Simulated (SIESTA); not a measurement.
```
CELL_PARAMETERS angstrom
      6.65497     0.00000     0.00000
      0.00000     6.90553     0.00000
      0.00000     0.00000     4.36577
ATOMIC_POSITIONS crystal
  Ca 0.00000 0.00000 0.00000
  Ca 0.50000 0.50000 0.50000
  Br 0.27545 0.32747 0.00000
  Br 0.72455 0.67253 0.00000
  Br 0.77545 0.17253 0.50000
  Br 0.22455 0.82747 0.50000
```

Method of the run: SIESTA with GGA PBEsol, numerical atomic orbitals TZP, PseudoDojo PBEsol standard norm-conserving potentials (rewritten from UPF to PSML).

The set-up and first iterations of a SIESTA log for CaBr2 (Pnnm, 6 atoms in the cell):

```
reinit: Reading from file input.fdf

reinit: System Name: CaBr2
reinit: System Label: siesta

coor:   Atomic-coordinates input format  =     Cartesian coordinates
coor:                                          (in Angstroms)

siesta: Atomic coordinates (Bohr) and species
siesta:      0.00000   0.00000   0.00000  1        1
siesta:      6.28804   6.52478   4.12505  1        2
siesta:      3.46408   4.27334   0.00000  2        3
siesta:      9.11199   8.77622   0.00000  2        4
siesta:      9.75211   2.25144   4.12505  2        5
siesta:      2.82396  10.79812   4.12505  2        6

siesta: System type = bulk

initatomlists: Number of atoms, orbitals, and projectors:      6    88   108

siesta: ******************** Simulation parameters ****************************
redata: Spin configuration                          = none
redata: Time-Reversal Symmetry                      = T
redata: Number of Atomic Species                    =        2
   [... lines left out ...]
diag: Use parallel 2D distribution                  =   F
diag: Parallel block-size                           = 64
diag: Parallel distribution                         =     1 x     1
diag: Used triangular part                          = Lower
diag: Absolute tolerance                            =  0.100E-15
diag: Orthogonalization factor                      =  0.100E-05
diag: Memory factor                                 =  1.0000

superc: Internal auxiliary supercell:     5 x     5 x     5  =     125
superc: Number of atoms, orbitals, and projectors:    750  11000  13500

                        Begin CG opt. move =      0

superc: Internal auxiliary supercell:     5 x     5 x     5  =     125
superc: Number of atoms, orbitals, and projectors:    750  11000  13500

outcell: Unit cell vectors (Ang):
        6.654970    0.000000    0.000000
        0.000000    6.905530    0.000000
        0.000000    0.000000    4.365770

outcell: Cell vector modules (Ang)   :    6.654970    6.905530    4.365770
outcell: Cell angles (23,13,12) (deg):     90.0000     90.0000     90.0000
outcell: Cell volume (Ang**3)        :    200.6337
new_DM -- step:     1
Initializing Density Matrix...

Attempting to read DM from file... Failed...
DM filled with atomic data:

InitMesh: MESH = 72 x 72 x 48 = 248832
InitMesh: Mesh cutoff (required, used) =   300.000   300.451 Ry

stepf: Fermi-Dirac step function
        iscf     Eharris(eV)        E_KS(eV)     FreeEng(eV)     dDmax    Ef(eV) dHmax(eV)
   scf:    1    -3819.467626    -3821.141581    -3821.141581  1.591201 -2.981576  3.047138
   scf:    2    -3821.508312    -3821.334855    -3821.334855  0.041462 -3.517567  2.010992
   scf:    3    -3821.507252    -3821.439179    -3821.439179  0.052645 -4.371043  0.419325
   scf:    4    -3821.445574    -3821.442783    -3821.442783  0.019020 -4.649653  0.010145
   scf:    5    -3821.442806    -3821.442801    -3821.442801  0.001567 -4.638430  0.006499
```

The run relaxes atoms and cell by conjugate gradients, with at most 40 steps, to 0.02 eV/Å and 0.05 GPa. Will this run converge, and how will it end?

Each SCF cycle shown converges, but the relaxation ended unconverged at its step limit, with a largest force of 0.27 eV/Å. It gives no final result for the task that was set. The log goes on:

```
   scf:    6    -3821.442828    -3821.442816    -3821.442816  0.001371 -4.643898  0.002706
   scf:    7    -3821.442820    -3821.442818    -3821.442818  0.001090 -4.642917  0.000701
   scf:    8    -3821.442818    -3821.442818    -3821.442818  0.000071 -4.643282  0.000206
SCF Convergence by DM+H criterion
max |DM_out - DM_in|         :     0.0000711592
max |H_out - H_in|      (eV) :     0.0002061889
SCF cycle converged after 8 iterations

Using DM_out to compute the final energy and forces

siesta: E_KS(eV) =            -3821.4428

siesta: E_KS - E_eggbox =     -3821.4428

siesta: Atomic forces (eV/Ang):
     1   -0.000000   -0.000000   -0.000000
     2   -0.000000    0.000000   -0.000000
     3   -0.089853    0.061371    0.000000
     4    0.089853   -0.061371    0.000000
     5   -0.089853   -0.061371    0.000000
     6    0.089853    0.061371    0.000000
   Tot   -0.000000    0.000000    0.000000
   Max    0.089853
   Res    0.051294    sqrt( Sum f_i^2 / 3N )
   Max    0.089853    constrained

Stress tensor Voigt[x,y,z,yz,xz,xy] (kbar):      -10.95      -13.03      -24.85        0.00        0.00       -0.00
(Free)E + p*V (eV/cell)    -3819.4043
Target enthalpy (eV/cell)    -3821.4428

   [... lines left out ...]
siesta: Pressure (static):         16.27892673  kBar
siesta: Pressure (total):         16.27892673  kBar
No target stress found, assuming hydrostatic MD.TargetPressure.
Target stress (kBar)
outcell: Cell volume (Ang**3)        :    183.3915
        iscf     Eharris(eV)        E_KS(eV)     FreeEng(eV)     dDmax    Ef(eV) dHmax(eV)
siesta: Pressure (static):         10.61349508  kBar
siesta: Pressure (total):         10.61349508  kBar
outcell: Cell volume (Ang**3)        :    183.3915
siesta: FreeEng =     -3821.639154
   [... lines left out ...]

siesta: Constrained stress tensor (static) (eV/Ang**3):
siesta:     0.006559   -0.000000   -0.000000
siesta:    -0.000000   -0.013201   -0.000003
siesta:    -0.000000   -0.000003   -0.013232

siesta: Cell volume =        183.391470 Ang**3

siesta: Pressure (static):
siesta:                Solid            Molecule  Units
siesta:           0.00007215          0.00005293  Ry/Bohr**3
siesta:           0.00662442          0.00485950  eV/Ang**3
siesta:          10.61349508          7.78577418  kBar
```

The starting cell comes from a database of computed structures (which also holds hypothetical and non-ambient phases and stackings), without a prior relaxation at this level. Values carry the incompleteness of an atom-centred basis. By the last step a had grown from 6.65 to 7.43 Å and c from 4.37 to 4.89 Å, while b had shrunk from 6.91 to 5.05 Å.

The run was DFT, GGA PBEsol, numerical atomic orbitals TZP, PseudoDojo PBEsol standard norm-conserving potentials (rewritten from UPF to PSML). Main settings of its input:

- XC.functional = GGA
- XC.authors = PBEsol
- potentials = PseudoDojo PBEsol standard
- PAO.BasisSize = TZP
- PAO.EnergyShift = 0.005 Ry
- MeshCutoff = 300 Ry
- kgrid.MonkhorstPack = 2 2 3
- OccupationFunction = FD
- ElectronicTemperature = 10 K
- MaxSCFIterations = 150
- SCF.Mixer.Method = Pulay
- SCF.Mixer.Weight = 0.25
